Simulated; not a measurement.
Relaxation of the outer planes of the (101) surface of alpha gallium in its 1x1 cell, outermost plane spacing 0.53 Å in the ideal cut.

Calculation: PBE (plane waves to 420 eV, PAW).

Set-up: 28 atoms, 10.3 Å thick at the start (thin: gaps and levels are the slab's own); mesh 6x5x1; 0.1 eV smearing; dipole correction on; all atoms relaxed; start symmetry kept, larger cells not searched; no spin, no spin-orbit, no U. Planes are numbered by their order in the ideal cut. A negative spacing means that two planes have swapped order: the atoms that started outermost end 0.45 Å below those of plane 2, a rearrangement of the surface and not a plain contraction.

```
plane  atoms  bulk spacing to the next (Å)  relaxed spacing (Å)  change (%)  rumpling (Å)
-----  -----  ----------------------------  -------------------  ----------  ------------
1       2 Ga                         0.533               -0.449      -184.2          0.00
2       2 Ga                         1.087                1.235        13.6          0.00
```
